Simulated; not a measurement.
Take SiC in the wurtzite structure (space group P6_3mc, No. 186; a = 3.076 Å, c = 5.048 Å) as the base. Axes: x lies along a and z along c of the hexagonal cell.

It is then changed as follows: 2 GPa uniaxial compression along x; all other stress components relax to zero.

Levels (PAW): PBEsol (420 eV, no spin-orbit coupling); PBEsol+SOC (420 eV, noncollinear with spin-orbit coupling).

The geometry is relaxed with PBEsol.

| Item | Result |
|---|---|
| PBEsol pressure | 0.67 GPa |
| PBEsol hole mass | 0.31, 1.6, 2.5 mₑ |
| PBEsol gap character | indirect, Γ → Σ₀ |
| PBEsol valence-band top at Γ | 0.00, -0.04, -0.15 eV |

With PBEsol+SOC at the same geometry, the pressure stays 0.67 GPa; the hole mass (principal values) changes from 0.31, 1.6, 2.5 mₑ to 0.31, 1.6, 2.4 mₑ; the gap character stays indirect, Γ → Σ₀ (also labelled C₀, an equivalent k-point); the valence-band top at Γ (three highest Kramers pairs, from the VBM) changes from 0.00, -0.04, -0.15 eV to 0.00, -0.05, -0.16 eV.

Higher levels are single points at the geometry relaxed with the first level. Differences between runs with and without spin-orbit coupling are approximate. Masses are band curvatures over ±0.01 Å⁻¹ around the edge. Relaxations keep the symmetry that start and load share; stability was not tested. k-point labels follow each cell's own Brillouin zone.
